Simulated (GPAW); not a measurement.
Convergence study of the k-point mesh for CdSe (P3m1, 4 atoms in the cell)

```
CELL_PARAMETERS angstrom
      2.14355    -3.71274     0.00000
      2.14355     3.71274     0.00000
      0.00000     0.00000     6.98897
ATOMIC_POSITIONS crystal
  Cd 0.66667 0.33333 0.50715
  Cd 0.33333 0.66667 0.00000
  Se 0.66667 0.33333 0.87600
  Se 0.33333 0.66667 0.37600
```

Computed with PBEsol, GPAW PAW datasets PBEsol (made by gpaw-setup) (plane waves; GPAW).

Base settings: mode = pw; ecut = 600 eV; xc = PBEsol; kpts = 3 3 2; mesh shift (steps) = 0 0 0; occupations.name = fermi-dirac; occupations.width = 0.05 eV; nbands = -8; convergence.density = 1e-05 e/electron; convergence.energy = 1e-05 eV/electron.

Only quantities that move along the ladder and can be compared are tabulated.

The count of work is k-points × plane waves × bands × iterations; it is no time. Core times come from one kind of shared machine, to one figure; runs under 30 s give none.

The starting cell has typed, rounded lattice constants, without a prior relaxation at this level. Its lattice was rescaled by up to half a per cent. One atom was moved a little off its site on purpose.

| kpts | free energy less the last step's (meV/atom) | pressure (GPa) | largest difference of a force vector from the last step's (eV/Å) | count of work / last | core time / last (rough) |
|---|---|---|---|---|---|
| 2 2 1 | 258.60 | 1.64 | 0.186 | 0.0068 | – |
| 3 3 2 | 56.76 | 0.86 | 0.059 | 0.022 | – |
| 4 4 2 | 14.42 | 0.53 | 0.019 | 0.033 | 0.07 |
| 4 4 3 | 14.03 | 0.57 | 0.015 | 0.037 | 0.07 |
| 5 5 3 | 4.66 | 0.48 | 0.005 | 0.049 | 0.06 |
| 6 6 3 | 2.09 | 0.46 | 0.002 | 0.070 | 0.09 |
| 6 6 4 | 1.41 | 0.46 | 0.002 | 0.095 | 0.1 |
| 7 7 4 | 0.63 | 0.45 | 0.001 | 0.12 | 0.1 |
| 8 8 4 | 0.35 | 0.45 | 0.001 | 0.14 | 0.2 |
| 9 9 5 | 0.15 | 0.45 | 0.001 | 0.20 | 0.2 |
| 10 10 6 | 0.07 | 0.45 | 0.000 | 0.31 | 0.4 |
| 13 13 7 | 0.01 | 0.45 | 0.000 | 0.54 | 0.6 |
| 16 16 9 | 0.00 | 0.45 | 0.000 | 1.0 | 1 |

Coarsest kpts that holds the free energy within 1 meV/atom of the last step, with all finer ones: 7 7 4, at 0.12 of the last step's count of work and about 0.1 of the last step's time; the step before is off by 1.4 meV/atom.

Coarsest kpts that holds the forces within 0.01 eV/Å of the last step, with all finer ones: 5 5 3, at 0.049 of the last step's count of work and about 0.06 of the last step's time; the step before is off by 0.015 eV/Å.

Coarsest kpts that holds the pressure within 1 GPa of the last step, with all finer ones: 3 3 2, at 0.022 of the last step's count of work; the step before is off by 1.2 GPa.

Two neighbours can agree and both be off: 4 4 2 and 4 4 3 differ by 0.39 meV/atom in the free energy, yet lie about 14 meV/atom from the last step.
